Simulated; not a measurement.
The reference is Bi₂Se₃ in the Bi2Te3 type structure (space group R-3m, No. 166; a = 4.1444 Å, c = 28.4455 Å (hexagonal axes)).

(Cell as relaxed with PBE-D3(BJ).)

Levels (PAW, earlier PAW set): PBE-D3(BJ) (420 eV, no spin-orbit coupling); r2SCAN+rVV10 (500 eV, no spin-orbit coupling).

Each level relaxes its own structure.

```tsv
base	PBE-D3(BJ)	r2SCAN+rVV10
volume per atom	28.21 Å³	29.03 Å³
lattice parameter a	4.144 Å	4.145 Å
band gap	0.16 eV	0.60 eV
```

One thing is altered: the layers are restacked (one layer a cell, next layer shifted by a/√3 the opposite way to the base's stacking, so that the facing Se atoms of neighbouring layers sit directly atop each other, start R-3m; a/√3 is a third of the long diagonal of a hexagonal layer's cell, and shifts in brackets are in units of the in-plane vectors) and relaxed.

```csv
quantity,PBE-D3(BJ),r2SCAN+rVV10
layer repeat distance,10.54 Å,[?]
shift of the gap caused by the change,+0.44 eV,[?]
energy relative to the base (σ→0),+33 meV/atom,[?]
volume per atom,30.94 Å³,[?]
band gap,0.61 eV,[?]
```

Problem. Predict the r2SCAN+rVV10 column.

Solution. 
- layer repeat distance, r2SCAN+rVV10: 10.70 Å
- shift of the gap caused by the change, r2SCAN+rVV10: +0.33 eV
- energy relative to the base (σ→0), r2SCAN+rVV10: +24 meV/atom
- volume per atom, r2SCAN+rVV10: 31.53 Å³
- band gap, r2SCAN+rVV10: 0.93 eV

PBE-D3(BJ)'s layer repeat distance lies 0.153 Å below r2SCAN+rVV10's; PBE-D3(BJ)'s shift of the gap caused by the change lies 0.11 eV above r2SCAN+rVV10's; PBE-D3(BJ)'s energy relative to the base lies 9 meV/atom above r2SCAN+rVV10's; PBE-D3(BJ)'s volume per atom lies 0.59 Å³ below r2SCAN+rVV10's (1.9 %); PBE-D3(BJ)'s band gap lies 0.32 eV below r2SCAN+rVV10's. Neither level is exact; r2SCAN+rVV10 is the comparison here, not a measurement.

Bi₂Se₃ is a topological insulator: spin-orbit coupling, left out here, inverts its band edges at Γ, so these gaps can't be set against measured ones. Stability against distortions was not tested.
